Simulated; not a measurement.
Time series of an NVE run of composition SiGe, cell Si32Ge32, first heated far above this temperature, then brought to it [in the run: it was liquid; density 3.66 g/cm³]. Method: PBE (plane waves, PAW). Free energies are counted from the first row's. On the run's last frame a denser k-mesh moved the forces by 0.078 eV/Å rms, the static pressure by 0.07 GPa and the free energy by 2 meV/atom, which is about how far such values are converged.

| t (fs) | F − F0 (eV) | E_kin (eV) | P (GPa) |
|---|---|---|---|
| 0.0 | 0.000 | 14.910 | 1.31 |
| 78.0 | -1.321 | 16.230 | -0.45 |
| 156.0 | -0.116 | 15.027 | -0.59 |
| 234.0 | -2.066 | 16.971 | -0.06 |
| 312.0 | -1.301 | 16.210 | 0.39 |
| 390.0 | -1.718 | 16.623 | -0.34 |
| 468.0 | -1.405 | 16.310 | -0.04 |
| 546.0 | 0.681 | 14.233 | 0.24 |
| 624.0 | -0.296 | 15.202 | 0.57 |
| 702.0 | -0.118 | 15.026 | -0.42 |
| 780.0 | -1.446 | 16.352 | -0.10 |
| 858.0 | -0.745 | 15.652 | -1.04 |
| 936.0 | 0.110 | 14.799 | 0.58 |
| 1014.0 | -0.721 | 15.633 | 0.96 |
| 1092.0 | -0.434 | 15.334 | 0.47 |
| 1170.0 | 0.123 | 14.785 | -0.95 |
| 1248.0 | -2.179 | 17.088 | -1.60 |
| 1326.0 | -0.584 | 15.490 | -0.60 |
| 1404.0 | -2.849 | 17.756 | 0.11 |
| 1482.0 | -1.835 | 16.744 | -1.10 |
| 1560.0 | -0.572 | 15.478 | -0.19 |
| 1638.0 | -1.017 | 15.922 | -0.26 |
| 1716.0 | -2.086 | 16.989 | 0.66 |
| 1794.0 | 0.275 | 14.632 | 1.69 |
| 1872.0 | -0.814 | 15.720 | -0.65 |
| 1950.0 | -0.816 | 15.724 | 0.44 |
| 2028.0 | -0.883 | 15.795 | -0.03 |
| 2106.0 | -2.122 | 17.024 | -0.73 |
| 2184.0 | 0.333 | 14.575 | 0.67 |
| 2262.0 | 0.001 | 14.907 | 0.62 |
| 2340.0 | -0.819 | 15.724 | -0.61 |
| 2418.0 | -2.198 | 17.105 | -1.46 |
| 2496.0 | -0.560 | 15.468 | -0.52 |
| 2574.0 | -1.689 | 16.593 | 0.29 |
| 2652.0 | -0.029 | 14.936 | -0.61 |
| 2730.0 | 1.165 | 13.742 | 0.54 |
| 2808.0 | 0.352 | 14.555 | 0.35 |
| 2886.0 | -0.335 | 15.242 | 0.36 |
| 2964.0 | -0.695 | 15.601 | -0.62 |
| 3042.0 | -0.200 | 15.105 | 0.51 |
| 3120.0 | 0.145 | 14.761 | -0.76 |
| 3198.0 | 0.284 | 14.627 | -0.64 |
| 3276.0 | -0.420 | 15.327 | -1.37 |
| 3354.0 | 1.494 | 13.415 | 1.02 |
| 3432.0 | -1.534 | 16.438 | -0.77 |
| 3510.0 | -2.418 | 17.319 | -0.09 |
| 3588.0 | -1.493 | 16.397 | -0.10 |
| 3666.0 | -0.470 | 15.382 | -0.27 |
| 3744.0 | -1.735 | 16.640 | -0.23 |
| 3822.0 | -2.658 | 17.563 | 0.03 |
| 3900.0 | -2.618 | 17.521 | 0.30 |
| 3978.0 | -0.003 | 14.908 | 0.89 |
| 4056.0 | -1.209 | 16.117 | -0.34 |
| 4134.0 | -0.705 | 15.615 | -0.89 |
| 4212.0 | -1.046 | 15.948 | 0.14 |
| 4290.0 | -2.055 | 16.955 | -1.68 |
| 4368.0 | -1.738 | 16.642 | -0.75 |
| 4446.0 | -0.093 | 14.999 | -0.75 |
| 4524.0 | -0.724 | 15.629 | -1.27 |
| 4602.0 | -2.146 | 17.052 | -1.21 |
| 4680.0 | -0.320 | 15.230 | -0.95 |
| 4758.0 | -0.221 | 15.129 | 1.11 |
| 4836.0 | -0.880 | 15.786 | -1.03 |
| 4914.0 | -1.126 | 16.034 | -0.09 |
| 4992.0 | -0.698 | 15.607 | -0.16 |
| 5070.0 | 0.589 | 14.320 | -0.70 |
| 5148.0 | 0.094 | 14.818 | -0.79 |
| 5226.0 | -1.296 | 16.202 | 0.73 |
| 5304.0 | -2.067 | 16.975 | -0.21 |
| 5382.0 | -0.355 | 15.264 | -0.71 |
| 5460.0 | -0.008 | 14.911 | -0.39 |
| 5538.0 | 0.210 | 14.696 | -0.30 |

Task: Estimate the mean temperature and pressure of the run and judge its energy conservation.

Result: With 3N − 3 = 189 degrees of freedom, T = 2⟨E_kin⟩/((3N − 3)k_B) = 1954 ± 13 K over all steps; mean pressure -0.29 ± 0.09 GPa; F + E_kin drifts by 0.00 meV/atom per ps, negligible against the kinetic energy of about 0.25 eV/atom.
